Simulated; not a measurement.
A calculation on LaCl₃ (P6₃/m, No. 176; structure not from a measured cell) returned lattice constant a 7.460 Å, lattice parameter c 4.363 Å, equilibrium volume per atom 26.29 Å³/atom, formation enthalpy -2.610 eV/atom.

Which level of theory produced these numbers?
A) r²SCAN
B) PBEsol
C) LDA
D) PBE-D4

D, PBE-D4

The others give: r²SCAN 7.548 Å, 4.379 Å, 27.01 Å³/atom, -2.794 eV/atom; PBEsol 7.437 Å, 4.315 Å, 25.84 Å³/atom, -2.512 eV/atom; LDA 7.314 Å, 4.279 Å, 24.78 Å³/atom, -2.686 eV/atom.

Unless a cell is named, each level is at its own relaxed cell (LDA 24.78, PBE-D4 26.29, PBEsol 25.84, r²SCAN 27.01 Å³/atom).

Caveats: the relaxation could not lower the start's symmetry, so the cell can be a saddle point above a distorted one (r²SCAN, PBEsol, LDA, PBE-D4). The program's density-functional and Hartree–Fock values are scalar-relativistic unless marked +SOC, with PAW data made under PBE.
